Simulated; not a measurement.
Zinc-blende CdS held on (001) zinc-blende BeTe takes an in-plane strain of -4.41 % and relaxes by +5.99 % along the normal; a/√2 of the free crystal is 4.190 Å.

All values below come from PBE (plane waves to 420 eV, PAW). No spin–orbit coupling. Its k-point mesh 8×8×5, Fermi–Dirac width 0.01 eV.

Q: Find the Poisson ratio that this response implies and the critical thickness by Matthews and Blakeslee for 60° dislocations in a single layer, h = b (1 − ν/4) [ln(h/b) + 1] / [4π f (1 + ν)].

A: ε⊥/ε∥ = −2ν/(1 − ν) gives ν = 0.40 (an average over this finite strain, with about 0.1 % of mesh error in the strains). With b = a/√2 = 4.19 Å and f = 0.0441, iteration ends at h ≈ 8 Å. That is only about two Burgers vectors, where continuum dislocation theory no longer holds, so the figure shows just that the equilibrium limit is a few atomic layers. Grown layers can stay strained beyond such a limit.
